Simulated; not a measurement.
## A computed series for Ir: response to strain

Base system: Ir in the fcc (Cu type) structure (space group Fm-3m, No. 225; a = 3.871 Å). Axes: x, y, z lie along the cube axes.

Strains are applied to the cell and any free atomic positions relax; under biaxial strain the out-of-plane vector relaxes too; under stress the whole cell relaxes.

Levels (PAW): PBE (420 eV, spin-orbit coupling left out); r2SCAN (500 eV, no SOC); PBE+SOC (420 eV, spin-orbit coupling included).

Pressures by level, all at the geometries relaxed with PBE:

```tsv
case	PBE	r2SCAN	PBE+SOC
base	0.0 GPa	-7.4 GPa	0.7 GPa
biaxial strain +1.28 %, plane normal [001], relaxed out of plane	-5.1 GPa	___	-4.3 GPa
uniaxial strain ε_xx = −4.76 %	19.7 GPa	12.0 GPa	20.3 GPa
tensor shear ε_yz = +0.39 %	0.0 GPa	-7.3 GPa	0.7 GPa
tensor shear ε_xz = −0.55 %	0.1 GPa	-7.3 GPa	0.8 GPa
uniaxial stress, 2 GPa compression along x	0.7 GPa	___	1.4 GPa
```

**Question.** What belongs in the blanks?

**Answer.** 
- biaxial strain +1.28 %, plane normal [001], relaxed out of plane, r2SCAN: -12.4 GPa
- uniaxial stress, 2 GPa compression along x, r2SCAN: -6.7 GPa

Single points use the geometry relaxed with PBE. Their cutoffs differ, which shifts pressures a little. Differences between runs with and without spin-orbit coupling are approximate. Without a gap, meshes like the base's 21×21×21 leave anisotropic stresses uncertain by several tenths of a GPa, and small strain energies with them. Beyond what the load breaks, stability against distortions was not tested. The runs without spin-orbit coupling are not spin-polarised.
